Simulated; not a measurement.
The starting structures come from a database of crystals and need not be the phases stable at ambient conditions.

By PBEsol, the system below comes out a metal.

Without scattering a metal conducts by its projected Fermi surface.

Data:

```
CELL_PARAMETERS angstrom
      6.36776     0.00000     0.00000
      0.53401     6.34532     0.00000
      2.47859     2.27876     2.10877
ATOMIC_POSITIONS crystal
  Co 0.83252 0.66505 0.25243
  Co 0.16748 0.33495 0.74757
  Co 0.16747 0.83252 0.25000
  Co 0.83252 0.16747 0.75000
  Co 0.33495 0.16747 0.24758
  Co 0.66505 0.83252 0.75243
  Si 0.33333 0.66667 0.75000
  Si 0.66667 0.33333 0.25000
```

Space group of this cell: P6_3/mmc. The cell is taken as given; by PBEsol its mean pressure is -12.7 GPa.

The current flows along the normal of the first two printed cell vectors, the (111) plane of the conventional cell. The run is non-magnetic (no spin polarisation), though a compound this rich in cobalt may well be ferromagnetic, which would change the conductance. No spin-orbit coupling; the value is a mean over 0.1 eV about the Fermi level.

### Question
Give the ballistic conductance per area that PBEsol run with an electronic-structure code yields.

### Answer
0.74 × 10¹⁵ S/m² for both spins.
